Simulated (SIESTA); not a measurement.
# Several settings converged on Nb (Im-3m, 1 atom in the cell)

```xyz
1
Lattice="-1.6583 1.6583 1.6583 1.6583 -1.6583 1.6583 1.6583 1.6583 -1.6583" Properties=species:S:1:pos:R:3 pbc="T T T"
Nb     0.0000     0.0000     0.0000
```

Base method: GGA PBE, numerical atomic orbitals TZP, PseudoDojo PBE standard norm-conserving potentials (rewritten from UPF to PSML) run with SIESTA 5.4.2.

Base settings: XC.functional = GGA; XC.authors = PBE; potentials = PseudoDojo PBE standard; PAO.BasisSize = TZP; PAO.EnergyShift = 0.005 Ry; MeshCutoff = 400 Ry; kgrid.MonkhorstPack = 5 5 5; OccupationFunction = FD; ElectronicTemperature = 1160.45 K; MaxSCFIterations = 150.

**The cutoff of the real-space grid**

The k-mesh stays at the base's, so the ladder's end is converged at best in this setting alone.

Only quantities that move along the ladder and can be compared are tabulated.

```csv
MeshCutoff,free energy less the last step's (meV/atom),pressure (GPa)
160 Ry (163 Ry used),-6.09,-1.91
200 Ry (201 Ry used),-3.30,-1.60
240 Ry (289 Ry used),-1.15,-1.66
440 Ry (452 Ry used),-0.37,-1.84
480 Ry (515 Ry used),-0.31,-1.81
540 Ry (651 Ry used),-0.09,-1.80
700 Ry (804 Ry used),0.02,-1.74
960 Ry (1158 Ry used),0.00,-1.73
```

Coarsest MeshCutoff that holds the free energy within 1 meV/atom of the last step, with all finer ones: 440 Ry (452 Ry used, the same grid as at 400 Ry); the step before is off by 1.2 meV/atom.

Coarsest MeshCutoff that holds the pressure within 0.05 GPa of the last step, with all finer ones: 700 Ry (804 Ry used); the step before is off by 0.07 GPa.

**The cutoff for other potential files**

Level: DFT, GGA PBE, numerical atomic orbitals TZP, PseudoDojo PBE stringent norm-conserving potentials (rewritten from UPF to PSML).

In this ladder: pseudopotentials = PseudoDojo PBE stringent. On equal grids it gives the same pressures and energy differences as the standard set, so for Nb the two sets act as one potential, and this ladder is no independent test of a harder one.

The k-mesh stays at the base's, so the ladder's end is converged at best in this setting alone.

Only quantities that move along the ladder and can be compared are tabulated.

```csv
MeshCutoff,free energy less the last step's (meV/atom),pressure (GPa)
180 Ry (201 Ry used),-3.31,-1.60
280 Ry (289 Ry used),-1.17,-1.66
400 Ry (452 Ry used),-0.39,-1.84
480 Ry (515 Ry used),-0.32,-1.81
600 Ry (651 Ry used),-0.11,-1.80
800 Ry (804 Ry used),0.00,-1.74
```

Coarsest MeshCutoff that holds the free energy within 0.5 meV/atom of the last step, with all finer ones: 400 Ry (452 Ry used); the step before is off by 1.2 meV/atom.

Coarsest MeshCutoff that holds the pressure within 0.05 GPa: not settled: the last two steps still differ by 0.06 GPa, over half the tolerance, so the ladder does not show it.

On the base run: the starting cell has typed, rounded lattice constants, without a prior relaxation at this level. Its lattice was rescaled by up to half a per cent. Spin polarisation is off. Values carry the incompleteness of an atom-centred basis. Without a gap this k-mesh is coarse (it stands for a supercell whose shortest vector is 14 Å).

Left out of this page: 6 runs of the series outside the window shown, repeating another row's setting, or not comparable.
